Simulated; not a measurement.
Cell and atoms of amorphous Al12N12Te36:

```xyz
60
Lattice="10.5477 -0.6930 -0.2506 -0.6930 12.2272 0.1704 -0.2506 0.1704 11.8550" Properties=species:S:1:pos:R:3 pbc="T T T"
Al     2.8650    10.2797     0.5314
Al     2.4590     0.5992    10.8769
Al     9.6557     2.0637     7.0660
Al     7.1997     2.1521     4.9299
Al     6.3482     1.9120     1.9348
Al     6.1557     5.2202     1.5554
Al     9.5656     0.5145     9.9557
Al     1.3300     2.4959     0.1836
Al     5.4104     0.4067    11.3650
Al     3.6597     0.7760     1.6342
Al     9.1683     1.1563     3.7055
Al     4.4345     1.9347     8.7532
N      5.4317     0.4860     1.3150
N      7.5973     1.8608     3.1576
N      0.5402     0.9926    11.2721
N      5.6754     3.4742     1.1943
N      8.9762     1.8343     5.4133
N      3.2642    11.5184    10.9873
N     10.0661     0.5917     8.1773
N      3.1408     2.0004     0.2655
N      5.2834     2.0337    10.4008
N      0.9372     3.1698     7.3228
N      1.8110    11.6834     1.1209
N      2.7107     1.3767     9.1538
Te     6.4591     6.1606     4.0285
Te     8.4153     2.8433    10.7347
Te     3.6993     7.7447     4.0349
Te     8.6604     5.4737     0.7674
Te     2.4160    10.1749     7.1745
Te     4.8253     7.0496     0.0500
Te     2.4001     5.5421     2.9306
Te     0.3430    10.9306     4.4162
Te    -0.2027    11.8864     1.3870
Te     7.0069     7.0341    10.0517
Te     1.3719     8.2393    11.8302
Te     0.5389     4.7429    10.6558
Te     9.4765     6.5147     8.5205
Te     9.3802     8.9427    11.4973
Te    -0.4239     7.8598     5.9174
Te     8.0900     3.9969     7.9426
Te     4.8199    11.2773     5.0248
Te     2.8216     6.2419     9.3064
Te     0.8933     2.6407     2.8262
Te     8.2012     7.9528     2.1400
Te     6.3219     0.7965     7.2321
Te     0.0321    10.1715     8.8509
Te     9.3932     4.5027     5.0766
Te     4.2100    10.2595     9.4114
Te     6.1867     8.4455     7.5806
Te     4.3987     4.4862     7.6234
Te     4.8315     9.8207     2.3162
Te     8.1184    10.6979     3.9406
Te     1.6126     4.8816     6.5572
Te     8.0426    10.5924     7.7143
Te     1.4314     1.1869     7.6865
Te     4.9236     3.5528     4.6235
Te     4.3133     3.4512    11.4291
Te     6.9735    11.2369    11.3004
Te     3.3477     0.9630     4.2892
Te     0.7932     8.0938     3.2680
```

Computed with PBE-D3(BJ), scalar-relativistic without spin-orbit coupling, PAW (unnamed code default set, large-core Te) (plane waves to 420 eV). Te bonds to Al, N and other Te atoms here, so no single formal charge fits it. The level spacing at the Fermi energy parts defect or band states and needn't be the band gap.

Preparation: random packing, a CHGNet melt and quench, and a DFT relaxation. N atoms were pushed apart under 1.9 Å during the dynamics, to hinder bonds among them. The hot cell started wider than the set density and was brought back towards it in steps. It is the lowest in DFT energy of 3 quenches. It is a model cell: composition and starting density were chosen by hand, and all elements were melted together. The geometry includes D3(BJ) dispersion. Its density started from a set value of 5.19 and ended at 5.55 g/cm³. The quench (nominally 120 K/ps over its main leg) was far faster than any real one, so the model tends to hold more defects than a real film. A cell of this size samples the disorder only roughly. Volume and shape were free in the relaxation. On a 2×2×2 Γ-centred mesh force components of up to 0.24 eV/Å stay, since the relaxation ran on one k-point at (1/4, 1/4, 1/4).

Neighbours within Al-Al 2.66 Å, Al-N 2.36 Å, Al-Te 2.85 Å, N-N 1.70 Å, N-Te 2.38 Å, Te-Te 3.23 Å count as bonded. Two Al or Te atoms that share two N atoms don't count as bonded, nor two that share one unless they lie closer than Al-Al 2.59 Å, Al-Te 2.77 Å, Te-Te 2.95 Å.

Problem. Give the coordination numbers, mean bond lengths and angles.

Solution. 
```
Item                                                                                                                      Result
---------------------------------  ---------------------------------------------------------------------------------------------
Mean coordination of Al by N                               2.50 (1 with 1, 6 with 2, 4 with 3, 1 with 5); 18 bonds to Te besides
Mean coordination of N                                                                                 3.33 (8 with 3, 4 with 4)
Mean coordination of Te by N        0.28 (31 with 0, 2 with 1, 1 with 2, 2 with 3); 96 to Al or Te besides (Te-Te counted twice)
Mean Te-Te bond                                                                             3.001 Å (spread 0.114 Å, 39 counted)
Mean Al-N bond                                                                              1.884 Å (spread 0.080 Å, 30 counted)
Mean Al-Te bond distance                                                                    2.682 Å (spread 0.058 Å, 18 counted)
Mean N-Te bond                                                                              2.052 Å (spread 0.081 Å, 10 counted)
Bond angle at Al                                                                                       mean 109.5°, spread 16.3°
Bond angle at N                                                                                        mean 112.1°, spread 16.0°
Bond angle at Te                                                                                       mean 102.4°, spread 26.8°
```

Problem. What Bader charges do the atoms carry, from a run on one k-point at (1/4, 1/4, 1/4)?

Solution. Means (range): Al +2.24 e (+2.03 to +2.43), N -2.01 e (-2.31 to -1.55), Te -0.08 e (-1.03 to +1.74).
```tsv
atom	charge (e)
Al1	+2.19
Al2	+2.43
Al3	+2.35
Al4	+2.14
Al5	+2.39
Al6	+2.03
Al7	+2.21
Al8	+2.16
Al9	+2.33
Al10	+2.33
Al11	+2.20
Al12	+2.17
N13	-2.29
N14	-2.31
N15	-2.07
N16	-1.94
N17	-2.19
N18	-2.07
N19	-1.85
N20	-2.05
N21	-1.89
N22	-1.55
N23	-2.01
N24	-1.88
Te25	-0.53
Te26	-0.48
Te27	+0.12
Te28	-0.48
Te29	-0.10
Te30	-0.58
Te31	-0.09
Te32	-0.12
Te33	+1.06
Te34	+0.10
Te35	-0.52
Te36	-0.55
Te37	-0.01
Te38	+0.11
Te39	-0.06
Te40	-0.34
Te41	-0.00
Te42	-0.06
Te43	-0.97
Te44	+0.01
Te45	-0.84
Te46	-0.09
Te47	+0.00
Te48	+0.33
Te49	-0.17
Te50	-0.35
Te51	-0.31
Te52	-0.46
Te53	+0.70
Te54	+0.18
Te55	+1.66
Te56	-0.48
Te57	+1.74
Te58	-1.03
Te59	-0.34
Te60	+0.12
```
